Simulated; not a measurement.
## MgSe (rock salt type) under epitaxial strain on (001)

In-plane vectors held, the normal and the atoms relaxed at PBE; strains carry about 0.1 % of mesh error. Materials are held in the type named, stable or not.

Levels used, each named beside its values: PBE (plane waves to 420 eV, PAW); r2SCAN (plane waves to 500 eV, PAW); PBE with spin-orbit coupling (plane waves to 420 eV, PAW); HSE06 (plane waves to 420 eV, PAW); HSE06 with spin-orbit coupling (plane waves to 420 eV, PAW). Geometries and values that name no level are of the first. Values not marked SOC have no spin–orbit coupling; PBE gaps are too small against experiment. HSE06 ran on meshes of its own (5×5×4, 5×5×3, 4×4×3); its edges and gaps are taken over the mesh and over extra points off it, mostly where PBE has its edges.

```tsv
in-plane lattice of	strain a1 (%)	strain a2 (%)	strain along the normal (%)	PBE gap (eV)	HSE06 gap (eV)	HSE06+SOC gap (eV)
LaN	-3.58	-3.58	+2.30	1.62	2.46	2.37
KF	-1.59	-1.59	+1.01	1.69	2.53	–
BaO	+1.20	+1.20	-0.70	1.66	2.50	2.36
AgCl	+1.89	+1.89	-1.09	1.61	2.44	–
```
